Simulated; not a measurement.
# CsCl-type RbCl (model structure)

Computed with r²SCAN (plane waves, PAW).

Settings: plane-wave cutoff 500 eV, 8×8×8 k mesh, gaussian smearing 0.02 eV, scalar-relativistic PAW data made under PBE.

Cell (relaxed at this level):

```xyz
2
Lattice="3.9323 0.0000 0.0000 0.0000 3.9323 0.0000 0.0000 0.0000 3.9323" Properties=species:S:1:pos:R:3 pbc="T T T"
Rb     0.0000     0.0000     0.0000
Cl     1.9662     1.9662     1.9662
```

```json
{
 "band_gap": "5.76 eV (on the SCF k mesh)"
}
```

Note: the relaxation could raise the start's symmetry but not lower it, so the cell can be a saddle point.

Spin–orbit coupling is not included.

Computed values are for the static lattice.

A model structure was made by putting elements into a prototype or built by hand; it is no filed structure, need not be a known phase, and can be a saddle point held by its symmetry.
